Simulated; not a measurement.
Take Bi2Te3 in the Bi2Te3 type structure (space group R-3m, No. 166; a = 4.387 Å, c = 30.286 Å (hexagonal axes)) as the base.

The other end (x = 1) is Sb2Te3 (space group R-3m, No. 166): 31.49 Å³/atom, gap 0.09 eV.

Computed with PBE-D3(BJ)/PAW, scalar-relativistic without spin-orbit coupling.

Before the change:

```
Item                                  Result
---------------------  ---------------------
Band gap                             0.26 eV
Volume per atom                     33.65 Å³
```

The change: Sb replaces 25.0 % of the Bi, ordered in a cell of 10 atoms (starting symmetry R3m) and fully relaxed.

Starting cell:

```xyz
10
Lattice="-4.3634 0.0000 0.0000 -2.1817 -3.7788 0.0000 -2.1817 -1.2596 20.0815" Properties=species:S:1:pos:R:3 pbc="T T T"
Sb    -6.5452    -3.7788    12.0533
Bi    -2.1817    -1.2596     2.0125
Bi    -6.5452    -3.7788    18.0690
Bi    -2.1817    -1.2596     8.0282
Te     0.0000     0.0000     0.0000
Te    -4.3634    -2.5192    10.0408
Te    -6.5452    -3.7788     6.3060
Te    -4.3634    -2.5192    16.3468
Te    -4.3634    -2.5192     3.7348
Te    -2.1817    -1.2596    13.7756
```

Q: Estimate the effect on the band gap and volume per atom.

A: The band gap falls by 0.086 eV (0.26 eV → 0.18 eV); the volume per atom shrinks by 0.55 Å³ to 33.10 Å³.

These are small ordered cells, not random alloys; other orderings at the same x differ. Spin-orbit coupling, left out here, inverts the band edges of Bi2Te3 and Sb2Te3 at Γ, so the gaps and their trend with Sb content can differ in the real materials. Stability against distortions was not tested. Bi2Te3 and Sb2Te3 are narrow-gap semiconductors in experiment too.
